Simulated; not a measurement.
## CdTe with two functionals, Cd → Be

Base system: CdTe in the zinc blende structure (space group F-43m, No. 216; a = 6.6186 Å).

(Cell as relaxed with PBE.)

Levels (PAW, earlier PAW set): PBE (420 eV, scalar-relativistic without spin-orbit coupling); PBEsol (420 eV, no SOC).

Each level relaxes its own structure.

```tsv
base	PBE	PBEsol
volume per atom	36.24 Å³	34.16 Å³
lattice parameter a	6.619 Å	6.490 Å
band gap	0.58 eV	0.65 eV
```

Now apply this change: Be takes the place of Cd on all its sites; the structure is relaxed again.

```json
[
 {"quantity": "hole mass (degenerate bands, along [100])", "PBE": "0.20, 0.35, 0.35 mₑ (at Γ)", "PBEsol": "…"},
 {"quantity": "band gap", "PBE": "2.03 eV", "PBEsol": "…"},
 {"quantity": "shift of the gap caused by the change", "PBE": "+1.44 eV", "PBEsol": "…"}
]
```

Q: Given the PBE results, estimate those of PBEsol.

A: 
- hole mass (degenerate bands, along [100]), PBEsol: 0.20, 0.33, 0.33 mₑ (at Γ)
- band gap, PBEsol: 1.84 eV
- shift of the gap caused by the change, PBEsol: +1.19 eV

PBE's band gap lies 0.19 eV above PBEsol's; PBE's shift of the gap caused by the change lies 0.256 eV above PBEsol's. Neither level is exact; PBEsol is the comparison here, not a measurement.

Spin-orbit coupling, missing from the scalar runs, can matter with Te. Masses are band curvatures over ±0.01 Å⁻¹ around the edge. No phonon test of stability was made.
